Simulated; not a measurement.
# What H interstitial (started 2.08 Å from the nearest host atom) does to BAs

The parent structure is a 24-atom supercell of BAs in the zinc blende structure (space group F-43m, No. 216; a = 4.809 Å) at its relaxed geometry.

Now apply this change: one H atom is added in an open site, starting 2.08 Å from the nearest host atom, atoms relaxed at fixed cell, starting from a slightly rattled geometry.

Calculations: PBE (PAW, scalar-relativistic without spin-orbit coupling). Settings: 4×3×4 k-points, 0.01 eV Fermi–Dirac smearing.

| quantity | base | changed | shift |
|---|---|---|---|
| pressure | 0.0 GPa | 1.1 GPa | +1.1 GPa |
| gap of the supercell | 1.28 eV | zero | – |
| total moment of the cell | – | 1.0 μB | – |
| largest displacement of a host atom from its site in the perfect cell | – | 0.02 Å | – |

Cost of the whole job for the changed cell (relaxation, final SCF and bands): roughly 14 core-minutes.

The magnetic state is the one reached from the starting moments; the real material's order can differ, and small cells can't hold many antiferromagnetic ones. In so small a cell the defect repeats every few ångströms: this is an ordered compound, not a dilute defect. A case with no gap was solved on a k-mesh chosen for an insulator, which is coarse for it. The defect cell is spin-polarised and ends with 1.0 μB.
